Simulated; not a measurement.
Take a 20-atom supercell of KNbO3 in the cubic perovskite structure (space group Pm-3m, No. 221) at its relaxed geometry as the base.

```xyz
20
Lattice="3.9865 -3.9865 -3.9865 -3.9865 3.9865 -3.9865 3.9865 3.9865 3.9865" Properties=species:S:1:pos:R:3 pbc="T T T"
K      0.0000     0.0000    -3.9865
K      0.0000     0.0000     0.0000
K      0.0000     3.9865     0.0000
K      3.9865     0.0000     0.0000
Nb     1.9932     1.9932    -1.9932
Nb     1.9932     1.9932     1.9932
Nb    -1.9932     1.9932    -1.9932
Nb     1.9932    -1.9932    -1.9932
O      0.0000     1.9932    -1.9932
O      3.9865    -1.9932    -1.9932
O      3.9865     1.9932    -1.9932
O      3.9865     1.9932     1.9932
O      1.9932     1.9932    -3.9865
O      1.9932     1.9932     0.0000
O     -1.9932     1.9932    -3.9865
O      1.9932    -1.9932    -3.9865
O      1.9932     0.0000    -1.9932
O     -1.9932     3.9865    -1.9932
O      1.9932     3.9865     1.9932
O      1.9932     3.9865    -1.9932
```

Calculations: PBEsol (plane waves to 420 eV, PAW, no spin-orbit coupling).

One neutral defect a cell, atoms relaxed at fixed cell.

One change was made to it. Results:

| quantity | base | after |
|---|---|---|
| gap of the supercell | 1.53 eV | 1.86 eV |
| pressure | 0.0 GPa | 0.3 GPa |
| largest displacement of a host atom from its site in the perfect cell | – | 0.17 Å |
| total moment of the cell | – | 0.0 μB |

### Question
Which of these changes matches the shifts?
(A) Re on a Nb site, symmetric start
(B) Na on a K site
(C) Mo on a Nb site, symmetric start

### Answer
B, Na on a K site. For comparison, the gap of the supercell in the other runs: Mo on a Nb site, symmetric start gives zero; Re on a Nb site, symmetric start gives zero.

Other magnetic orders, which the real material may have, were not ruled out. In so small a cell the defect repeats every few ångströms: this is an ordered compound, not a dilute defect. A case with no gap was solved on a k-mesh chosen for an insulator, which is coarse for it. Defects with a symmetric start kept the site's symmetry and may sit on a saddle; the others started slightly shaken. Starting moments died away, wholly or in part, for Na on a K site, Mo on a Nb site and Re on a Nb site; another magnetic solution may exist. No Hubbard U is applied, and correlation can decide whether such a compound is a metal. Many cubic perovskites are stable only at high temperature; tilts and polar distortions were not tested. This is not the structure that KNbO3 has at room temperature and ambient pressure.

The program is a quantum-chemistry and plane-wave code.
